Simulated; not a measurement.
**Effect of Se → Ge on As2Se3**

Take As2Se3 (space group C2/m, No. 12; a = 13.3309 Å, b = 3.7346 Å, c = 9.2683 Å, α = 90.00°, β = 95.49°, γ = 90.00°) as the base. This is the α-As2Te3-type polymorph, not the ordinary orpiment-type phase of As2Se3 (P2₁/c), so its gap and density are not those of the common material.

The change: Ge takes the place of Se on all its sites, then cell and atoms are relaxed.

The values are results of PBEsol (plane waves to 420 eV, PAW, scalar-relativistic without spin-orbit coupling), not measurements. Γ-centred 13×13×5 mesh, Fermi–Dirac width 0.05 eV, for the changed cell.

| quantity | base | changed | shift |
|---|---|---|---|
| volume per atom | 22.97 Å³ | 19.40 Å³ | -3.57 Å³ |
| density | 5.59 g/cm³ | 6.30 g/cm³ | +0.704 g/cm³ |
| shortest interatomic distance | 2.449 Å | 2.589 Å | +0.140 Å |
| band gap | 0.55 eV | zero | – |

Final structure:

```xyz
10
Lattice="5.6686 -1.8889 0.0000 5.6686 1.8889 0.0000 -2.6629 0.0000 9.0584" Properties=species:S:1:pos:R:3 pbc="T T T"
As     2.9940     0.0000     5.0819
As     5.6803     0.0000     3.9765
As     6.7811     0.0000     7.7303
As     1.8933     0.0000     1.3282
Ge     9.2964     0.0000     6.7405
Ge    -0.6221     0.0000     2.3179
Ge     0.5265     0.0000     5.8656
Ge     8.1478     0.0000     3.1928
Ge     4.3053     0.0000     8.6974
Ge     4.3690     0.0000     0.3610
```

Whether these cells are dynamically stable was not tested. As relaxed here, Ge3As2 is a hypothetical phase, not in the database extracts checked. The final runs are not spin-polarised.

The program is a code for electronic structure.
